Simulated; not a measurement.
One structure in several materials: (110) film, 6 layers, bare, biaxial strain -3.0 %

Calculation: PBE (plane waves to 420 eV, PAW).

Model cells with vacuum, each cut from its own PBE crystal and relaxed in the symmetry of the start; in-plane lattice held, smallest surface cell. Spin was allowed only where a name says so.

No spin-orbit coupling.

| material | gap (eV) |
|---|---|
| InSb (zinc blende) | 0.40 |
| CdS (zinc blende, the less common polytype) | (withheld) |
| ZnSe (zinc blende) | (withheld) |
| SiC (zinc blende, 3C) | 0.56 |

### Question
Complete the blanks.

### Answer

- CdS (zinc blende, the less common polytype), gap (eV): 1.42
- ZnSe (zinc blende), gap (eV): 1.62
